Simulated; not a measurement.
## InSb, response to strain

The parent structure is InSb in the zinc blende structure (space group F-43m, No. 216; a = 6.5561 Å).

Strains are applied to the cell and any free atomic positions relax.

Computed with r2SCAN (PAW, without spin-orbit coupling).

Candidates:
(a) isotropic strain +2.50 %
(b) isotropic strain +1.50 %
(c) isotropic strain +0.50 %
(d) isotropic strain +3.00 %

Notes on the quantities. energy relative to the base: free energy F.

Q: Order them by energy relative to the base, lowest first.

A: (c) isotropic strain +0.50 % (+1.0 meV/atom), (b) isotropic strain +1.50 % (+9.1 meV/atom), (a) isotropic strain +2.50 % (+24 meV/atom), (d) isotropic strain +3.00 % (+35 meV/atom)

Whether these cells are dynamically stable was not tested. All final runs are without spin polarisation.
